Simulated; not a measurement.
Consider this model of molten Ru₁₆Ga₁₆Si₁₆. The frame is taken from the liquid, at a set temperature of 2600 K (mean kinetic temperature of the stretch 2492 K), run with the CHGNet potential and a short-range wall. The volume is set by the preparation, not predicted. It is a model cell: composition and starting density were chosen by hand, and all elements were melted together. Levels lie close to the Fermi energy in this frame, and no moments were tried. The stretch lasted under a few ps.

```xyz
48
Lattice="9.1578 0.0000 0.0000 0.0000 9.1578 0.0000 0.0000 0.0000 9.1578" Properties=species:S:1:pos:R:3 pbc="T T T"
Ru     6.1555     0.6314     4.9834
Ru     6.7538     4.6451     3.9066
Ru     5.6100     6.2198     7.9227
Ru     7.0899     2.6897     6.8811
Ru     2.3326     4.0681     3.8263
Ru     5.8457     4.8074     1.3407
Ru     0.1017     7.6713     7.1575
Ru     8.6878     4.9641     7.8998
Ru     1.4591     7.4465     0.6031
Ru     2.8493     2.3322     1.8972
Ru     5.8939     6.7970     4.3957
Ru     3.0502     7.4008     2.6294
Ru     4.2922     1.7242     8.0797
Ru     1.0626     4.6760     0.8434
Ru     7.0185     2.4795     2.5340
Ru     7.4168     0.0074     2.3135
Ga     5.1680     7.2538     1.0133
Ga     8.0187     2.5403     4.8921
Ga     1.0277     0.8366     6.6478
Ga     7.3656     1.4487     0.0621
Ga     1.3273     8.8723     2.6710
Ga     0.3181     3.6579     6.1205
Ga     7.0862     9.0994     7.1295
Ga     0.5100     2.6247     2.8881
Ga     8.3080     7.9400     4.3110
Ga     3.8121     4.2193     8.2341
Ga     0.8347     5.9238     3.0034
Ga     3.0106     6.6273     5.3315
Ga     2.4819     2.7474     5.5838
Ga     4.9839     2.8939     5.1052
Ga     3.6054     0.7493     4.4421
Ga     8.0952     4.4482     1.6436
Si     2.0142     5.9321     7.9971
Si     6.1922     4.0913     8.3694
Si     5.2891     2.2487     0.9235
Si     8.5390     6.7558     0.4263
Si     0.8887     2.2203     0.2211
Si     6.9889     5.1133     6.1781
Si     0.0572     9.1037     0.0730
Si     4.2907     5.2732     3.5059
Si     2.7190     0.4342     0.5779
Si     0.7492     5.9596     5.5938
Si     3.3060     4.6823     1.4496
Si     7.0819     6.7609     2.4417
Si     5.2329     8.7799     2.9609
Si     2.8280     8.5870     7.8914
Si     4.6886     8.0646     6.2935
Si     5.2946     8.6026     8.3426
```

Method: PBE, scalar-relativistic without spin-orbit coupling (plane waves to 420 eV, PAW). Sampling: one k-point at (1/4, 1/4, 1/4); Fermi-Dirac width 0.1 eV; no spin polarisation. One k-point is coarse where levels lie close to the Fermi energy, as here: forces can move by some tenths of an eV/Å on a denser mesh.

**Question.** What static pressure (without the ions' kinetic part) does the frame have on this sampling and cutoff?

**Answer.** 6.62 GPa

**Question.** List the forces that the calculation returns.

**Answer.** 
```tsv
atom	Fx	Fy	Fz
Ru1	-0.70	-0.48	-0.68
Ru2	0.20	-2.19	0.14
Ru3	0.35	0.30	-1.09
Ru4	-1.42	-1.04	2.38
Ru5	0.03	2.62	-1.32
Ru6	-3.66	1.18	0.03
Ru7	0.61	0.64	0.76
Ru8	-1.35	1.58	-0.23
Ru9	3.18	0.09	-1.13
Ru10	-0.11	-0.71	-1.88
Ru11	-2.53	2.96	2.80
Ru12	4.16	-1.38	1.20
Ru13	-0.30	-0.65	0.18
Ru14	3.05	-1.40	-0.39
Ru15	-0.57	-0.78	0.03
Ru16	0.82	-0.78	-0.87
Ga17	-1.09	-0.79	0.50
Ga18	-0.77	-2.30	-5.20
Ga19	-0.12	0.07	-0.36
Ga20	0.16	0.54	-0.04
Ga21	-2.59	2.26	1.52
Ga22	1.83	-0.39	1.08
Ga23	2.57	0.20	-1.21
Ga24	-0.55	-0.66	-0.10
Ga25	0.83	0.32	1.61
Ga26	-0.92	0.27	-1.03
Ga27	-0.26	0.79	0.12
Ga28	0.42	0.08	-0.74
Ga29	0.81	-2.50	3.20
Ga30	0.94	0.76	-0.10
Ga31	-0.80	-0.55	-0.53
Ga32	0.44	-0.49	0.07
Si33	-0.85	-0.34	-0.20
Si34	1.29	-0.88	-0.10
Si35	-1.72	1.01	1.54
Si36	-2.02	-1.11	-0.66
Si37	0.87	1.27	-0.02
Si38	-0.66	1.23	0.49
Si39	-0.79	0.58	-0.48
Si40	1.28	-0.19	0.22
Si41	0.78	1.60	2.86
Si42	-0.84	0.60	0.13
Si43	0.51	0.29	1.05
Si44	0.82	-0.76	-0.88
Si45	-0.44	-0.26	0.48
Si46	-0.35	-1.91	-3.37
Si47	0.15	-0.22	-2.17
Si48	-0.68	1.54	2.35
```
(forces in eV/Å)
